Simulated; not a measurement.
## LaI₃ (Cmcm, No. 63; cell taken from a computed entry)

Calculation: r²SCAN+rVV10 (plane waves, PAW).

Numerical settings: plane-wave cutoff 500 eV, 10×10×4 k mesh (along the axes of the cell as run), Fermi–Dirac smearing 0.05 eV, scalar-relativistic PAW data made under PBE.

Cell (relaxed at this level):

```cif
data_I12La4
_chemical_formula_sum 'La4 I12'
_space_group_name_H-M_alt 'Cmcm'
_space_group_IT_number 63
_space_group_name_Hall '-C 2c 2'
_cell_length_a 4.42792
_cell_length_b 14.02252
_cell_length_c 10.07276
_cell_angle_alpha 90.000
_cell_angle_beta 90.000
_cell_angle_gamma 90.000
loop_
_atom_site_label
_atom_site_type_symbol
_atom_site_symmetry_multiplicity
_atom_site_Wyckoff_symbol
_atom_site_fract_x
_atom_site_fract_y
_atom_site_fract_z
_atom_site_occupancy
La1 La 4 c 0.00000 0.25701 0.25000 1
I1 I 8 f 0.00000 0.64411 0.06455 1
I2 I 4 c 0.00000 0.07895 0.75000 1
```
(The calculation used a cell of 8 atoms; values per cell refer to that cell.)

For LaI₃ (Cmcm, No. 63; cell taken from a computed entry), the band gap comes out as 2.16 eV (on the SCF k mesh).

Note: the relaxation could not lower the start's symmetry, so the cell can be a saddle point above a distorted one.

Spin–orbit coupling is not included; with these elements it can move the gap by several tenths of an eV or more.

Computed values are for the static lattice.

The result took around 30 core-minutes (rough).

The program is a quantum-chemistry and plane-wave code.
